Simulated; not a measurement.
The parent structure is SrHfO3 in the cubic perovskite structure (space group Pm-3m, No. 221; a = 4.106 Å).

The change: a hydrostatic pressure of 0.7 GPa.

Levels (PAW): PBEsol (420 eV, no SOC); PBEsol+SOC (420 eV, with spin-orbit coupling).

The geometry is relaxed with PBEsol.

```
Item              Result
---------------  -------
PBEsol band gap  3.73 eV
```

With PBEsol+SOC at the same geometry, the hole mass (degenerate bands, along [100]) amounts to 0.88, 2.3 mₑ (at R); the electron mass (degenerate bands, along [100]) is 0.33, 0.75 mₑ (at Γ); the band gap falls by 0.08 eV to 3.65 eV.

Single points use the geometry relaxed with PBEsol. The spin-orbit shifts are approximate. With Hf present, leaving out spin-orbit coupling can change the band edges. Load acts through the strain it causes; cell and atoms are relaxed under it. Masses are band curvatures over ±0.01 Å⁻¹ around the edge. No phonon test of stability was made. Many cubic perovskites are stable only at high temperature; tilts and polar distortions were not tested.
